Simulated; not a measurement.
Starting geometry of a relaxation of a model of amorphous Si24O51In2, as a machine-learned potential (CHGNet) left it. It is a model cell: composition and starting density were chosen by hand, and all elements were melted together.

```xyz
77
Lattice="10.4981 0.0000 0.0000 0.0000 10.4981 0.0000 0.0000 0.0000 10.4981" Properties=species:S:1:pos:R:3 pbc="T T T"
Si     2.0744     9.8966     6.1877
Si     1.8300     5.0010    10.1408
Si     0.0887     8.4138     8.1988
Si     7.8807     6.3269     1.0635
Si     9.7052     3.4750     7.0573
Si     5.1926     3.0066     5.2536
Si     0.1736     1.2841     5.3373
Si     6.5356     3.7107     2.4042
Si     4.9951     0.4609     6.7540
Si     5.4530     7.8573     0.8758
Si     1.2945     5.7636     7.3383
Si     9.1424     2.0640     1.8262
Si     3.6231    10.2744     0.8601
Si     6.5197     6.7562     9.0611
Si     3.7393     2.9581     1.1105
Si    10.4135     2.5986     9.7590
Si     7.6132     9.1171     7.4191
Si     2.0431     8.9966     3.1213
Si     0.3814     7.4154     0.7913
Si     7.2420     7.3533     4.7724
Si     7.0049     4.9615     6.6630
Si     4.4233     6.9634     3.4515
Si     1.2741     3.0050     3.1752
Si     2.8125     4.8208     4.9371
O      2.7106    10.1840     2.2390
O      1.4211     9.0711     7.4520
O      3.7168     9.9184     6.3376
O      1.1399     1.6615     4.0758
O      4.7150     6.8013     1.8702
O      9.2413     9.2926     7.7998
O      9.7579     2.5929     5.6945
O      9.3361     0.4870     2.1131
O      8.4265     4.4427     7.2298
O      0.4489     4.1435    10.0139
O      6.1995     5.8848     7.7414
O      2.9201     9.7300    10.0208
O      0.7764     8.3671     2.1700
O      9.7689     2.4223     8.2755
O      3.1225     7.9013     3.5371
O      5.7037     7.5921     4.2359
O      4.3987     1.4030     7.9370
O      5.8785     3.5365     3.8814
O      9.6429     0.0617     5.1370
O      8.3876     7.7013     3.6718
O     10.3541     3.0715     2.3723
O      1.5448     6.2653     0.6714
O      3.6257     3.4879     5.4504
O      7.5400     5.8841    10.0113
O      7.1560     8.1878     8.6584
O      1.4905     4.3536     4.0869
O      1.1399     1.5808     9.9623
O      2.1966     5.6679     8.6943
O      0.1271     6.9102     7.5226
O      5.2609     1.3772     5.4092
O      5.1818     7.1943     9.8992
O      0.2222     8.2489     9.8576
O      7.3167     5.8102     5.3042
O      2.3320     5.9066     6.0760
O      2.6617     2.8746     2.3248
O      3.9404     5.5473     4.0282
O      1.5903     9.4594     4.6547
O      6.0726     3.6650     6.4446
O      5.0075     9.4075     1.1137
O      9.1472     2.2914     0.2198
O      6.4422    10.2869     7.2333
O      3.9340     1.4002     0.5745
O      5.2527     3.4891     1.4038
O      7.6771     2.5633     2.3387
O      7.2978     5.1483     2.0625
O      7.0551     7.7489     1.2386
O      1.3830     0.8905     6.4597
O      7.5515     8.3463     6.0081
O      3.0880     4.0310     0.0497
O      0.5508     4.3670     7.0554
O      9.4748     6.6729     1.1754
In     2.6823     0.9439     8.8691
In     9.2371     9.5121     3.4596
```

Calculation: PBE, scalar-relativistic without spin-orbit coupling (plane waves to 420 eV, PAW). Sampling: the zone centre alone; Fermi-Dirac width 0.02 eV; no spin polarisation. The cell may change its volume, not its shape.

Neighbours within Si-Si 2.60 Å, Si-O 1.90 Å, Si-In 2.78 Å, O-O 1.58 Å, O-In 2.50 Å, In-In 3.12 Å count as bonded. Two cations that share two anions don't count as bonded, nor two that share one unless they lie closer than Si-Si 2.38 Å, Si-In 2.71 Å, In-In 3.04 Å.

Question: What does the relaxation do?

Answer: The energy falls by 3 meV/atom in 9 steps, and the largest force component goes from 0.34 to 0.019 eV/Å. The run converged. The volume changes by -1.6 %, to 1138.0 Å³ (the energy change holds a step of up to some meV/atom where a fresh plane-wave basis is taken at the new cell). Stress components of up to 2.3 GPa stay. Mean coordination at one set of cut-offs (metal atoms count anions alone where O, N, F or Cl are present): Si 4.00 to 4.00, O 2.00 to 2.02, In 3.00 to 3.50.

Question: Which 12 atoms move most, and how (Å, apart from the cell's own change and a common shift)?

Answer: 
| atom | dx | dy | dz |
|---|---|---|---|
| In76 | -0.19 | -0.33 | 0.06 |
| O36 | -0.11 | -0.12 | 0.27 |
| O41 | -0.16 | -0.23 | 0.13 |
| O33 | 0.11 | 0.21 | -0.16 |
| O49 | 0.23 | -0.12 | 0.03 |
| O39 | -0.16 | -0.20 | 0.00 |
| O26 | 0.07 | 0.17 | 0.18 |
| O25 | 0.10 | -0.03 | 0.21 |
| O57 | -0.18 | 0.01 | -0.11 |
| O53 | 0.13 | 0.11 | -0.10 |
| O61 | -0.12 | -0.13 | 0.05 |
| O43 | -0.12 | 0.07 | -0.11 |
